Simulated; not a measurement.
**BP, thickness series**

The reference is BP in the zinc blende structure (space group F-43m, No. 216).

```yaml
crystal:
  lattice:
    - [0.00000, 2.26828, 2.26828]
    - [2.26828, 0.00000, 2.26828]
    - [2.26828, 2.26828, 0.00000]
  atoms:
    - { symbol: P, position: [0.75000, 0.75000, 0.75000] }
    - { symbol: B, position: [0.00000, 0.00000, 0.00000] }
```

Cartesian axes are those of the cell as printed.

Free-standing slabs (2 atom(s) a layer) normal to [110] with 15 Å of vacuum; in-plane cell held at bulk.

Method: r2SCAN (plane waves to 500 eV, PAW, without spin-orbit coupling).

Notes on the quantities. layer's space group: with vacuum; excess energy per area of both faces: slab less bulk energy over the cell's area: twice a surface energy; uncertain by up to 0.07 J/m².

```tsv
change	layer's space group	band gap	excess energy per area of both faces	shortest interatomic distance
base	–	1.41 eV	–	3.712 bohr
1 layer	Pmm2 (No. 25)	zero	–	3.316 bohr
2 layers	Pmn2_1 (No. 31)	1.64 eV	2.96 J/m²	3.496 bohr
3 layers	Pmm2 (No. 25)	zero	4.3 J/m²	3.625 bohr
4 layers	Pmn2_1 (No. 31)	0.87 eV	4.16 J/m²	3.571 bohr
5 layers	Pmm2 (No. 25)	0.78 eV	4.22 J/m²	3.581 bohr
6 layers	Pmn2_1 (No. 31)	[?]	4.20 J/m²	3.573 bohr
7 layers	Pmm2 (No. 25)	0.48 eV	[?]	3.576 bohr
```

Q: Fill in the withheld entries from the trend.

A: 
- 6 layers, band gap: 0.73 eV
- 7 layers, excess energy per area of both faces: 4.21 J/m²

The excess energy carries the mismatch between the slab's and the bulk's meshes. Whether these cells are dynamically stable was not tested. The final runs are not spin-polarised. A zero or small gap of BP can be the functional's error rather than a property of the material.

The program is a quantum-chemistry and plane-wave code.
